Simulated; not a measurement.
**WS2, stacking variants**

Start from WS2 in the 2H-MoS2 type structure (space group P6_3/mmc, No. 194; a = 3.1541 Å, c = 12.1373 Å).

Each stacking is fully relaxed; shifts [u, v] are in units of the layer's in-plane vectors (at 120° in hexagonal layers), while a₁, a₂ are such vectors taken at 60°.

Calculations: PBE-D3(BJ) (PAW; 420 eV plane waves; spin-orbit coupling left out).

Notes on the quantities. gap character: in this cell's own zone, which can be folded; energy relative to the base: σ→0.

```tsv
change	layer repeat distance	band gap	gap character	energy relative to the base	density
base	–	0.88 eV	indirect, Γ → K–Γ (47 % along)	0 meV/atom	7.88 g/cm³
two layers a cell, second turned by 180° and shifted by (a₁+a₂)/3, start P6_3/mmc	6.62 Å	1.26 eV	–	+31 meV/atom	7.21 g/cm³
two layers a cell, second turned by 180° and shifted by [0, 0], start P6_3/mmc	6.07 Å	0.88 eV	indirect, Γ → K–Γ (47 % along)	0 meV/atom	7.88 g/cm³
one layer a cell, next layer shifted by (a₁+a₂)/3, start R3m	6.04 Å	…	indirect, T → Γ–S₀ (50 % along)	0 meV/atom	7.89 g/cm³
one layer a cell, next layer shifted by [0, 0], start P-6m2	6.65 Å	1.28 eV	indirect, A → k = (0.167, 0.167, 0) in the run's primitive reciprocal basis	+33 meV/atom	7.18 g/cm³
two layers a cell, second shifted by (a₁+a₂)/3, start P-6m2	6.04 Å	0.90 eV	indirect, Γ → K–Γ (47 % along)	+1 meV/atom	7.89 g/cm³
two layers a cell, second turned by 180° and shifted by 2(a₁+a₂)/3, start P6_3/mmc	6.11 Å	0.96 eV	indirect, Γ → K–Γ (47 % along)	+8 meV/atom	…
```

Question: Complete the table.

Answer: 
- one layer a cell, next layer shifted by (a₁+a₂)/3, start R3m, band gap: 0.91 eV
- two layers a cell, second turned by 180° and shifted by 2(a₁+a₂)/3, start P6_3/mmc, density: 7.79 g/cm³

With W present, leaving out spin-orbit coupling can shift gaps and masses markedly. Relaxations can't break the symmetry they start with, and stability was not tested. Labels are those of the standard path for the cell's own space group.
